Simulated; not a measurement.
Base system: CaMg₂Bi₂ (space group P-3m1, No. 164; a = 4.7347 Å, c = 7.5977 Å). Axes: x lies along a and z along c of the hexagonal cell.

Now apply this change: uniaxial strain ε_zz = −5.91 %, all other strain components held at zero, atoms relaxed at fixed cell.

Levels (PAW): PBEsol (420 eV, no spin-orbit coupling); PBEsol+SOC (420 eV, with spin-orbit coupling).

The geometry is relaxed with PBEsol.

| Item | Value |
|---|---|
| PBEsol band gap | 0.26 eV |
| PBEsol pressure | 2.4 GPa |

With PBEsol+SOC at the same geometry, the band gap changes from 0.26 eV to zero; the pressure remains 2.4 GPa.

Single points use the geometry relaxed with PBEsol. Differences between runs with and without spin-orbit coupling are approximate. With Bi present, leaving out spin-orbit coupling can change the band edges. Stability against distortions was not tested.
